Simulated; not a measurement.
**wurtzite CdS (P6_3mc) under uniaxial stress along c**

Cell and atoms are relaxed with PBEsol to each stress (compression positive); bands and masses by r2SCAN with spin-orbit coupling, rigid bands (plane waves, PAW). Strains are changes of length against the unloaded cell.

```cif
data_Cd2S2
_chemical_formula_sum 'Cd2 S2'
_space_group_name_H-M_alt 'P63mc'
_space_group_IT_number 186
_space_group_name_Hall 'P 6c -2c'
_cell_length_a 4.12381
_cell_length_b 4.12381
_cell_length_c 6.71000
_cell_angle_alpha 90.000
_cell_angle_beta 90.000
_cell_angle_gamma 120.000
loop_
_atom_site_label
_atom_site_type_symbol
_atom_site_symmetry_multiplicity
_atom_site_Wyckoff_symbol
_atom_site_fract_x
_atom_site_fract_y
_atom_site_fract_z
_atom_site_occupancy
Cd1 Cd 2 b 0.66667 0.33333 0.49925 1
S1 S 2 b 0.33333 0.66667 0.37575 1
```

| stress (GPa) | strain c (%) | strain basal x (%) | gap (eV) | mₑ* c | mₑ* basal x | mₕ* c | mₕ* basal x |
|---|---|---|---|---|---|---|---|
| -1.60 | 2.34 | -0.75 | 1.594 | 0.154 | 0.179 | 1.69 | 1.05 |
| -0.80 | 1.19 | -0.38 | 1.641 | 0.159 | 0.178 | 1.64 | 1.07 |
| 0 | 0 | 0 | 1.688 | 0.163 | 0.177 | 1.51 | 1.16 |
| 0.80 | -1.26 | 0.41 | 1.722 | 0.168 | 0.176 | 1.21 | 1.31 |
| 3.20 | -5.83 | 1.98 | 1.730 | 0.181 | 0.171 | 0.52 | 1.56 |

c is the direction of the load; basal y strains as basal x. Masses are conductivity masses at 300 K in electron masses.

Question: From the two loads next to zero, find the Young modulus and the ratio of transverse to axial strain.

Answer: Between -0.80 and 0.80 GPa the strain along c changes by -2.45 % and that along basal x by 0.79 %. The modulus is 1.60/0.0245 = 65 GPa and the ratio of the strains 0.32 (PBEsol, atoms relaxed).

Question: How fast does the gap move on average from zero load to -0.80 GPa, and from zero to 3.20 GPa? Does the difference show a kink at zero load?

Answer: Under tension, (1.641 − 1.688) eV over -0.80 GPa = 59 meV/GPa, or about -3.9 eV per unit strain; under compression, (1.730 − 1.688) eV over 3.20 GPa = 13 meV/GPa, or about -0.7 eV per unit strain. This shows no kink at zero load: under compression the gap has already risen to 1.722 eV at 0.80 GPa and hardly moves from there to 3.20 GPa (1.730 eV), so the small mean slope comes from the flattening at higher load.

Question: Take the carrier density and the relaxation time as fixed, so that ρ ∝ m*. What gauge factor (Δρ/ρ)/ε follows for current along c at the loads next to zero?

Answer: holes at 0.80 GPa: (1.21/1.51 − 1)/-0.0126 ≈ 16. These are means over a finite load; the small-strain gauge factor differs, most where the load has already emptied the upper valleys or bands. Carriers and loads whose mass moves by under 12 % aren't resolved and aren't listed. The change of shape, which adds a term of order 1 to 2, and that of the scattering between valleys or bands are left out.

Masses are those of dilute carriers in rigid bands with one relaxation time, without polarons. Third decimals of gaps are kept for the arithmetic. Every relaxation keeps the wurtzite phase (space group P6_3mc under this load), so a transition, a distortion that breaks the symmetry or fracture can't show.
